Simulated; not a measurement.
Results of PBEsol (plane waves, PAW) for CsCl-type CuZn.

Run with plane-wave cutoff 520 eV, 22×22×22 k mesh, Fermi–Dirac smearing of a width set by the program, no spin polarisation, scalar-relativistic PAW data made under PBE.

Cell (relaxed at this level):

```cif
data_CuZn
_chemical_formula_sum 'Zn1 Cu1'
_space_group_name_H-M_alt 'P 1'
_space_group_IT_number 1
_cell_length_a 2.90865
_cell_length_b 2.90865
_cell_length_c 2.90865
_cell_angle_alpha 90.000
_cell_angle_beta 90.000
_cell_angle_gamma 90.000
loop_
_space_group_symop_operation_xyz
  'x, y, z'
loop_
_atom_site_label
_atom_site_type_symbol
_atom_site_fract_x
_atom_site_fract_y
_atom_site_fract_z
_atom_site_occupancy
Zn1 Zn 0.50000 0.50000 0.50000 1
Cu1 Cu 0.00000 0.00000 0.00000 1
```

Predict the Young modulus, elastic constant C12, Poisson ratio, elastic constant C11 and elastic constant C44. The Young modulus and Poisson ratio are those of a polycrystal without texture (Voigt–Reuss–Hill average).


* **Young modulus**: 110 GPa
* **elastic constant C12**: 131 GPa
* **Poisson ratio**: 0.366
* **elastic constant C11**: 148 GPa
* **elastic constant C44**: 96.4 GPa

Elastic constants are with the ions relaxed.

Computed values are for the static lattice.

The result took very roughly 9 core-minutes.
